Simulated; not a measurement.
Consider the following.

```
Ca
1.0
    0.00000     2.54784     2.54784
    2.54784     0.00000     2.54784
    2.54784     2.54784     0.00000
Ca
1
Direct
  0.00000   0.00000   0.00000
```

These are PBEsol, DFPT electron-phonon coupling, linearised Boltzmann equation (plane waves, PAW, scalar-relativistic) values and carry that method's errors. Condition of this run: hydrostatic pressure 5 GPa (the target of the relaxation). Cell: relaxed with this functional, without spin-orbit coupling, then loaded as said.

Question: What phonon-limited resistivity does this give at 300 K?

Answer: 23 μΩ·cm.

A metal at this level (no band gap). Only scattering by harmonic phonons is included (no impurities, grain boundaries, electron-electron scattering or thermal expansion). Spin-orbit coupling is left out. Few carriers conduct, so the values hang on small band overlaps. Halving the electron mesh (28x28x28) moves the resistivity by up to 13 % at 300 K. Smearing 0.20 eV; phonons on a 5x5x5 q mesh, which this run doesn't test.
